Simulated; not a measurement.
# Pb: response to strain

Start from Pb in the fcc (Cu type) structure (space group Fm-3m, No. 225).

```
Pb
1.0
    0.00000     2.51696     2.51696
    2.51696     0.00000     2.51696
    2.51696     2.51696     0.00000
Pb
1
Direct
  0.00000   0.00000   0.00000
```

Cartesian axes are those of the cell as printed.

Strains are applied to the cell and any free atomic positions relax; under biaxial strain the out-of-plane vector relaxes too.

Calculations: PBE (plane waves to 420 eV, PAW, scalar-relativistic without spin-orbit coupling).

Notes on the quantities. energy relative to the base: free energy F; pressure: mean of the normal stresses, compression positive.

```json
[
 {"change": "base", "energy relative to the base": "0 meV/atom", "volume per atom": "31.89 Å³", "pressure": "0.0 GPa", "space group": "Fm-3m (No. 225)"},
 {"change": "biaxial strain −0.81 %, plane normal [110], relaxed out of plane", "energy relative to the base": "[?]", "volume per atom": "[?]", "pressure": "0.3 GPa", "space group": "Immm (No. 71)"},
 {"change": "isotropic strain −2.95 %", "energy relative to the base": "[?]", "volume per atom": "29.15 Å³", "pressure": "4.6 GPa", "space group": "Fm-3m (No. 225)"},
 {"change": "isotropic strain +1.26 %", "energy relative to the base": "+5.4 meV/atom", "volume per atom": "33.11 Å³", "pressure": "-1.4 GPa", "space group": "Fm-3m (No. 225)"},
 {"change": "uniaxial strain ε_zz = −2.18 %", "energy relative to the base": "+2.5 meV/atom", "volume per atom": "31.20 Å³", "pressure": "0.95 GPa", "space group": "I4/mmm (No. 139)"},
 {"change": "uniaxial strain ε_zz = −2.15 %", "energy relative to the base": "+2.4 meV/atom", "volume per atom": "31.20 Å³", "pressure": "0.94 GPa", "space group": "I4/mmm (No. 139)"}
]
```

Question: Fill in the withheld entries from the trend.

Answer: 
- biaxial strain −0.81 %, plane normal [110], relaxed out of plane, energy relative to the base: +0.7 meV/atom
- biaxial strain −0.81 %, plane normal [110], relaxed out of plane, volume per atom: 31.66 Å³
- isotropic strain −2.95 %, energy relative to the base: +36 meV/atom

Without a gap, meshes like the base's 16×16×16 leave anisotropic stresses uncertain by several tenths of a GPa, and small strain energies with them. Stability against distortions was not tested.

The program is a first-principles code.
